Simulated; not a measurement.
Consider this model of amorphous Si24O47F2. The frame is taken from the quench, at a set temperature of 300 K (mean kinetic temperature of the stretch 329 K), run with the CHGNet potential and a short-range wall. O and F atoms were pushed apart under 1.9 Å during the dynamics, to hinder bonds among them. The volume is set by the preparation, not predicted. It is a model cell: composition and starting density were chosen by hand, and all elements were melted together. The stretch lasted under a few ps.

```xyz
73
Lattice="10.3291 0.0000 0.0000 0.0000 10.3291 0.0000 0.0000 0.0000 10.3291" Properties=species:S:1:pos:R:3 pbc="T T T"
Si     3.8907     6.8812     1.1588
Si     1.0912     0.6846     5.5479
Si     3.7810     1.4590     3.0289
Si     6.6995     3.4245     9.7418
Si     4.6182     1.2077     8.6888
Si     9.4468     4.6881     2.8344
Si     7.6037     5.9665     8.0137
Si     4.8658     4.0517     1.5870
Si     2.5492     5.8465     9.0727
Si     5.9944     7.5092     5.8060
Si     3.1153     6.3152     5.9979
Si     8.3371     7.2384     3.5180
Si     9.2627     4.1316     6.0176
Si     9.9813     9.5825     7.4314
Si     2.7092     3.0632     9.9041
Si     8.4722     1.2134     5.8842
Si     7.8215     9.7088     1.5169
Si     1.2562     2.8173     2.3767
Si     0.6219     8.1910     4.9630
Si     0.8993     6.7166     1.0570
Si     9.1660     8.0605     9.8796
Si     1.8130     3.6237     5.2247
Si     4.9915     9.8475     0.9634
Si     5.5688     0.3415     5.5528
O      4.8414    10.2259     9.6931
O      4.6617     2.8726     2.7512
O      4.4862     5.6051     2.0783
O      8.4950     2.7356     6.4022
O      7.2078     7.0882     4.7158
O      1.7428     3.8613     3.5831
O      2.1245     2.0271     5.5034
O      9.8640     7.5194     3.9086
O      6.5401     6.9500     7.2940
O      1.4366     2.8420     0.6825
O      2.3547     7.2076     1.5829
O     10.1470     8.9471     8.9573
O      0.9752     0.1984     7.1533
O      8.6556     5.2440     6.9705
O      9.8850     3.1812     2.3758
O      5.6517     2.3306     9.1879
O      3.9045     0.3178     1.8447
O      4.9851     0.8215     7.0577
O      6.3634     0.0823     1.6151
O      4.8504     8.2204     1.3368
O      2.4684     4.2673     8.8418
O      7.9931     8.6147     2.7172
O      2.1297     1.5708     2.8834
O     10.1095     8.3648     6.3747
O      7.9970     9.0391     0.0733
O      3.8168     6.4759     9.9497
O      2.9100     4.7375     5.6870
O      4.6124     6.6619     5.5461
O      2.7567     6.5406     7.6071
O      1.9239     7.1981     5.1808
O      1.1559     6.2234     9.8272
O      3.0874     1.7611     8.9727
O      6.8392     4.7319     8.7943
O      6.3710     3.8890     0.9308
O      9.9640     7.6770     0.8735
O      8.6134     0.0845     7.1497
O      0.3450     5.4754     1.9771
O      9.1448     4.5982     4.4718
O      8.3041     5.8083     2.6440
O      7.0142     1.0126     5.2496
O      3.9163     3.6861     0.3972
O      8.4904     6.8153     9.0985
O      0.5577     4.0709     6.1480
O      1.2702     9.6548     4.5524
O      9.8753     1.0017     5.1068
O      5.6518     9.0839     5.5243
O      4.4253     0.8302     4.4170
F      8.8458     0.5483     1.7271
F      8.1429     2.7174     9.8328
```

The numbers are results of PBE, scalar-relativistic without spin-orbit coupling (plane waves to 420 eV, PAW), not measurements. Sampling: the zone centre alone; Fermi-Dirac width 0.02 eV; no spin polarisation.

**Question.** What static pressure (without the ions' kinetic part) does the frame have on this sampling and cutoff?

**Answer.** -1.15 GPa

**Question.** Which atoms bear the largest forces, and how large is the r.m.s. force component?

**Answer.** Si18 (3.48 eV/Å along [-0.67, 0.55, -0.50]), Si24 (2.99 eV/Å along [-0.78, 0.59, 0.21]), Si11 (2.84 eV/Å along [-0.98, 0.06, 0.18]), O32 (2.51 eV/Å along [0.83, 0.17, 0.53]), O63 (2.41 eV/Å along [-0.67, 0.67, -0.31]), Si20 (2.31 eV/Å along [-0.03, -1.00, 0.02]), Si16 (2.26 eV/Å along [0.24, -0.30, 0.92]), Si8 (2.19 eV/Å along [0.47, 0.14, 0.87]). The r.m.s. component is 0.84 eV/Å.
